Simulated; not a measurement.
Base system: CaF₂ in the fluorite structure (space group Fm-3m, No. 225; a = 5.420 Å). Axes: x, y, z lie along the cube axes.

Calculations: PBEsol, without spin-orbit coupling, earlier PAW set.

Before the change:

- Shortest interatomic distance: 2.347 Å

One thing is altered: tensor shear ε_xy = −0.92 % (engineering shear γ = -0.0184), atoms relaxed at fixed cell.

Question: What happens to the stress, energy relative to the base and shortest interatomic distance?

Answer: The stress (xx, yy, zz, yz, xz, xy; compression positive) comes out as (0.01, 0.01, 0.01, 0.00, 0.00, 0.60) GPa; the energy rises by 0.5 meV/atom; the shortest interatomic distance drops by 0.0105 Å to 2.337 Å.

The cells carry an imposed strain or load. No phonon test of stability was made.
